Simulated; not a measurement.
Start from TiNi in the CsCl type structure (space group Pm-3m, No. 221; a = 2.9705 Å; non-magnetic; a cell from a computed database, its experimental status unchecked).

Level of theory: PBEsol, no spin-orbit coupling.

Base values:

```
Property               Result
-------------------  --------
Lattice parameter a  297.1 pm
Band gap                 zero
```

The change: cell and atoms relaxed at a pressure of 5 GPa.

Task: What does the calculation give for the lattice parameter a after the change?

Result: The lattice parameter a falls by 2.65 pm (297.1 pm → 294.4 pm).

Task: Predict the new band gap.

Result: The band gap remains zero.

Load acts through the strain it causes; cell and atoms are relaxed under it. Stability against distortions was not tested. No other phases were tried under pressure. Starting moments died away, wholly or in part, for the base; another magnetic solution may exist. The final runs are not spin-polarised.
